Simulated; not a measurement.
Start from HgS (space group P3_221, No. 154; a = 4.465 Å, c = 9.758 Å; made of chains). Axes: x lies along a and z along c of the hexagonal cell.

Computed with plane-wave PAW DFT at the PBE level (unnamed code 420 eV), without spin-orbit coupling.

For the base:

The electron mass comes out as 0.43 mₑ along c, 1.2 mₑ across (at Γ) and the pressure is 0.0 kbar. The band gap comes out as 1.83 eV.

Perturbation: tensor shear ε_xy = +0.68 % (engineering shear γ = 0.0136); the atoms relax in the strained cell.

Task: Predict the new electron mass.

Result: The electron mass goes from 0.43 mₑ along c, 1.2 mₑ across (at Γ) to 0.43 mₑ along z, 1.2 mₑ across (at Γ).

Task: How does this affect the pressure?

Result: The pressure (mean of the normal stresses, compression positive) stays 0.0 kbar.

Task: What happens to the band gap?

Result: The band gap hardly moves (1.83 eV against 1.82 eV).

Spin-orbit coupling, missing from the scalar runs, can matter with Hg. Masses are band curvatures over ±0.01 Å⁻¹ around the edge. No phonon test of stability was made. No dispersion term is included, though the crystal is made of layers, chains or molecules, so its spacings can come out too wide.
